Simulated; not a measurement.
Input for (BaTiO3)1/(CaTiO3)1 cubic perovskite (001) superlattice on BaTiO3 (BaTiO3 and CaTiO3 held in this type, which need not be the stable form; untilted and non-polar, as the cell's symmetry holds it, where a distortion can lie lower):

Input:
```yaml
crystal:
  lattice:
    - [4.019289037, 0.0, 0.0]
    - [0.0, 4.019289037, 0.0]
    - [0.0, 0.0, 7.784885325]
  atoms:
    - { symbol: Ba, position: [0.0, 0.0, 0.0] }
    - { symbol: O, position: [0.5, 0.5, 0.0] }
    - { symbol: Ti, position: [0.5, 0.5, 0.258147] }
    - { symbol: O, position: [0.5, 0.0, 0.258147] }
    - { symbol: O, position: [0.0, 0.5, 0.258147] }
    - { symbol: Ca, position: [0.0, 0.0, 0.5] }
    - { symbol: O, position: [0.5, 0.5, 0.5] }
    - { symbol: Ti, position: [0.5, 0.5, 0.741853] }
    - { symbol: O, position: [0.5, 0.0, 0.741853] }
    - { symbol: O, position: [0.0, 0.5, 0.741853] }
basis:
  ecutwfc: 420
  ecutrho_ratio: 4
  xc_grid: 2
kpoints:
  mp_grid: { grid: [6, 6, 3] }
hamiltonian:
  xc: pbe
  dispersion: none
  pseudopotentials: { kind: paw }
scf:
  n_extra_bands: 10
  occupations: { method: fermi_dirac, width: 0.01 }
output:
  forces: true
  stress: true
  eigenstates:
    kpoints:
      - [0, 0, 0]
      - [0, 0, 0.5]
      - [0.5, 0.5, 0]
      - [0.5, 0, 0]
      - [0, 0.5, 0]
    e_range: [-4.0, 6.0]
    localisation: true
relax:
  f_tol: 0.02
  max_steps: 60
  cell: { fix: [a, b, angles], stress_tol: 0.08 }
```

All values below come from PBE (plane waves to 420 eV, PAW). Scalar-relativistic, without spin–orbit coupling; the runs are not spin-polarised. Its k-point mesh 6×6×3, Fermi–Dirac width 0.01 eV.

Task: Write the closing report of this run, without the band table and long remarks, to eight decimals at most.

Result: 
```
SCF converged after 6 iterations
Free energy (F): -16186.310370 eV
Harris-Foulkes:  -16186.310370 eV  (|F-HF|=3.64e-12)
Internal energy: -16186.310370 eV  (E = F + TS)
E sigma→0 (E₀):  -16186.310370 eV
Fermi energy:    10.255500 eV
--- Per-component energies (eV) ---
  E_band       = -458.242915
  E_kinetic    = 2041.694963
  E_local      = -4688.781177  (includes V_loc(G=0)·N_el)
  E_nonlocal   = 411.929240
  E_hartree    = 1773.260434
  E_xc         = -949.359073
  E_vxc        = -1124.098582  (∫ρ·V_xc dr)
  E_paw        = -9120.709053  (= ΣΔE_a)
  E_vpaw       = -645.523042  (= ΣTr[D̂ρ^β])
  E_aug_tail   = 0.014847  (compensation charges beyond the density's cutoff)
  E_ewald      = -5654.360551
  E_smearing   = 0.000000  (= −TS)
  E_closure    = 0.000000  (closes the sum)
  Σ components = -16186.310370   (vs F -16186.310370, Δ=0.00e0)
--- Forces (eV/Å), atoms counted from 1 ---
  atom   1  Ba     0.00000000     0.00000000     0.00000000
  atom   2  O      0.00000000     0.00000000     0.00000000
  atom   3  Ti     0.00000000     0.00000000     0.00020099
  atom   4  O      0.00000000     0.00000000    -0.00001873
  atom   5  O      0.00000000     0.00000000    -0.00001873
  atom   6  Ca     0.00000000     0.00000000     0.00000000
  atom   7  O      0.00000000     0.00000000     0.00000000
  atom   8  Ti     0.00000000     0.00000000    -0.00020099
  atom   9  O      0.00000000     0.00000000     0.00001873
  atom  10  O      0.00000000     0.00000000     0.00001873
  max |Σ_I F_I| component: 1.08e-19 eV/Å
--- Stress (GPa, compression-positive) ---
       -5.234781       0.000000       0.000000
        0.000000      -5.234781       0.000000
        0.000000       0.000000       0.051034
  P = ⅓ Tr σ = -3.4728 GPa (-34.728 kbar)
--- Relaxed structure (5 steps of the walk, 5 accepted, 1 SCFs on fresh bases) ---
  F+E_penalty+E_count = -16186.31036971 eV   max|allowed force component| = 2.010e-4 eV/Å   (the final SCF, on the basis selected at the relaxed cell)
  cell:  # Å, volume = 126.1778 Å³
    - [4.01928904, 0.0, 0.0]
    - [0.0, 4.01928904, 0.0]
    - [0.0, 0.0, 7.81059967]
  atoms:
    - { symbol: Ba, position: [0.0, 0.0, 0.0] }
    - { symbol: O, position: [0.5, 0.5, 0.0] }
    - { symbol: Ti, position: [0.5, 0.5, 0.25759971] }
    - { symbol: O, position: [0.5, 0.0, 0.26334585] }
    - { symbol: O, position: [0.0, 0.5, 0.26334585] }
    - { symbol: Ca, position: [0.0, 0.0, 0.5] }
    - { symbol: O, position: [0.5, 0.5, 0.5] }
    - { symbol: Ti, position: [0.5, 0.5, 0.74240029] }
    - { symbol: O, position: [0.5, 0.0, 0.73665415] }
    - { symbol: O, position: [0.0, 0.5, 0.73665415] }
```

Cost: about 50 core-seconds (a rough figure).
